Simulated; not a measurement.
Starting structure for a slab of composition MoN (12 atoms a cell, 10.4 Å from the lowest to the highest atom), a constructed model, named by its composition alone, at the in-plane lattice given.

```yaml
crystal:
  lattice:
    - [2.92749, 0.00000, 0.00000]
    - [-2.92749, 2.92749, 0.00000]
    - [0.00000, 0.00000, 29.50000]
  atoms:
    - { symbol: Mo, position: [0.00000, 0.00000, 0.27119] }
    - { symbol: Mo, position: [0.00000, 0.50000, 0.34136] }
    - { symbol: Mo, position: [0.98851, 0.99249, 0.41057] }
    - { symbol: Mo, position: [0.98092, 0.49112, 0.48110] }
    - { symbol: Mo, position: [0.00019, 0.00225, 0.55248] }
    - { symbol: Mo, position: [0.01920, 0.51022, 0.62300] }
    - { symbol: N, position: [0.00000, 0.00000, 0.34136] }
    - { symbol: N, position: [0.00000, 0.50000, 0.27119] }
    - { symbol: N, position: [0.98138, 0.99149, 0.48116] }
    - { symbol: N, position: [0.00156, 0.50293, 0.41219] }
    - { symbol: N, position: [0.01954, 0.01025, 0.62297] }
    - { symbol: N, position: [0.01001, 0.50314, 0.55176] }
```

Computed with PBE (plane waves to 420 eV, PAW).

Slab: 12 atoms; k 14x10x1, smearing 0.1 eV, dipole-corrected; 4 atoms held, the rest relaxed; no symmetry held; no spin, no spin-orbit, no U. Held atoms (counted from 1): 1, 2, 7, 8.

Problem. Which atoms move most when this structure relaxes, how far, and what energy is gained?

Solution. the energy falls by 3.66 eV. Moves over a fifth of the largest (Å, atoms counted from 1):

| atom | Δx | Δy | Δz |
|---|---|---|---|
| N11 | 1.38 | 1.23 | 2.11 |
| N9 | 1.53 | 1.52 | 1.71 |
| Mo5 | 1.48 | 1.43 | 1.75 |
| N12 | 1.46 | 1.44 | 1.69 |
| Mo6 | 1.36 | 1.18 | 1.61 |
| Mo4 | 1.54 | 1.54 | 0.91 |
| Mo3 | 1.50 | 1.51 | 0.96 |
| N10 | 1.49 | 1.48 | 0.85 |

Path of the relaxation:

| step | E − E_final (eV) | largest force component on the free atoms (eV/Å) |
|---|---|---|
| 1 | 3.661 | 2.502 |
| 4 | 1.830 | 1.309 |
| 8 | 0.773 | 0.337 |
| 11 | 0.458 | 0.461 |
| 15 | 0.213 | 0.155 |
| 18 | 0.092 | 0.286 |
| 22 | 0.006 | 0.117 |
| 25 | 0.000 | 0.014 |
